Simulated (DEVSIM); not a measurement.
# abrupt GaP p-n junction

System: abrupt GaP p-n junction, at 250 K.

```tsv
layer (left to right)	material	thickness (μm)	Nd (cm⁻³)	Na (cm⁻³)	τn (s)	τp (s)
1	GaP	0.740	-	2e16	1.1e-7	1.1e-7
2	GaP	21.0	1.6e17	-	1.1e-7	1.1e-7
```

Left contact: ohmic. Right contact: ohmic. Voltage is applied to the left contact. Recombination: SRH at mid-gap, radiative, Auger. Mobility is μmin + (μ − μmin)/(1 + (N/Nref)^α).

This is a model device: material constants are rounded textbook-type values typed into the input, and sizes, dopings and lifetimes were drawn at random. Values at 300 K; Nc and Nv go as T^1.5, mobilities as T to minus their exponent, the gap by Varshni's rule with the affinity fixed.

| parameter | GaP |
|---|---|
| gap (eV) | 2.26 |
| affinity (eV) | 3.8 |
| permittivity | 11.1 |
| Nc (cm⁻³) | 1.8e19 |
| Nv (cm⁻³) | 1.9e19 |
| μn (cm²/Vs) | 250 |
| μp (cm²/Vs) | 150 |
| μn,min | 10 |
| μp,min | 10 |
| Nref,n | 4.4e18 |
| Nref,p | 1e18 |
| αn | 0.8 |
| αp | 0.85 |
| T exponent of μn | 1.6 |
| T exponent of μp | 1.98 |
| B (cm³/s) | 1e-13 |
| Cn (cm⁶/s) | 1e-30 |
| Cp (cm⁶/s) | 1e-30 |
| Varshni α (eV/K) | 0.00058 |
| Varshni β (K) | 372 |

Simulated with DEVSIM: 1D drift-diffusion, Boltzmann statistics, complete ionisation; no tunnelling, impact ionisation, image-force lowering or self-heating.

- Potential step across the device at zero bias: 2.042 V
- Largest field in the device at zero bias: 110000 V/cm
- Dark forward voltage at 1 A/cm²: 1.871 V
- Dark forward voltage at 100 A/cm²: 2.001 V

Small-signal capacitance in reverse bias (quasi-static):

```
V (V)  C (nF/cm²)
-----  ----------
-0.2         25.2
-0.5         23.7
-1           21.6
-1.5         20.0
-2           18.7
-3           16.7
-4           15.3
-5           14.1
-6.5         12.8
-8           12.0
-10          11.7
```

Dark forward current:

(V (V), J (A/cm²)): (0.80, 1.4e-14); (0.85, 4.5e-14); (0.95, 4.8e-13); (1.00, 1.6e-12); (1.05, 5.2e-12); (1.10, 1.7e-11); (1.20, 1.9e-10); (1.25, 6.1e-10); (1.30, 2.0e-9); (1.35, 6.8e-9); (1.45, 7.9e-8); (1.50, 2.9e-7); (1.55, 1.2e-6); (1.60, 6.8e-6); (1.70, 0.00042); (1.75, 0.0040); (1.80, 0.039); (1.85, 0.39); (1.95, 26); (2.00, 99); (2.05, 220); (2.10, 360); (2.20, 700); (2.25, 890); (2.30, 1100); (2.35, 1300); (2.45, 1800); (2.50, 2100)
